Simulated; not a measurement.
Volume per atom of BN (R3m, No. 160; start mp-13150; another space group than a measured phase of this formula) at several levels of theory

No measured value is used here. This is layered BN: flat sheets held together largely by dispersion forces. No dispersion correction was added at any level, so the spacing between the sheets, and with it the volume, depends strongly on the functional.

```
level (code)     value (Å³/atom)
---------------  ---------------
PBE               11.65
PBEsol       (withheld)
r²SCAN             9.29
HSE06             10.91
```

Task: Fill in the missing entries.

Result: 
- PBEsol, value (Å³/atom): 9.50

PBE, PBEsol, r²SCAN, HSE06: the relaxation could not lower the start's symmetry, so the cell can be a saddle point above a distorted one. K meshes differ between the levels. The program's density-functional and Hartree–Fock values are scalar-relativistic unless marked +SOC, with PAW data made under PBE.

A start named mp-… is a Materials Project structure, which can be a computed phase never made.
